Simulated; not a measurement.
## A computed series for CdSe: response to strain and stress

Consider CdSe in the zinc blende structure (space group F-43m, No. 216).

```yaml
crystal:
  lattice:
    - [0.00000, 3.09822, 3.09822]
    - [3.09822, 0.00000, 3.09822]
    - [3.09822, 3.09822, 0.00000]
  atoms:
    - { symbol: Se, position: [0.75000, 0.75000, 0.75000] }
    - { symbol: Cd, position: [0.00000, 0.00000, 0.00000] }
```

Cartesian axes are those of the cell as printed.

Strains are applied to the cell and any free atomic positions relax; under stress the whole cell relaxes.

Level of theory: plane-wave PAW DFT at the PBE level (unnamed code 420 eV), spin-orbit coupling left out, earlier PAW set.

Candidates:
(a) uniaxial stress, 0.5 GPa tension along z
(b) strain tensor (xx, yy, zz, yz, xz, xy) = (−0.85, +0.12, −1.99, +0.73, +0.26, −0.49) %
(c) isotropic strain −0.59 %
(d) tensor shear ε_xz = −2.31 %

Before the change:

| Quantity | Result |
|---|---|
| Band gap | 0.49 eV |

### Question
Order them by band gap, highest first.

### Answer
(c) isotropic strain −0.59 % (0.53 eV), (b) strain tensor (xx, yy, zz, yz, xz, xy) = (−0.85, +0.12, −1.99, +0.73, +0.26, −0.49) % (0.50 eV), (a) uniaxial stress, 0.5 GPa tension along z (0.46 eV), (d) tensor shear ε_xz = −2.31 % (0.39 eV)

Beyond what the load breaks, stability against distortions was not tested.
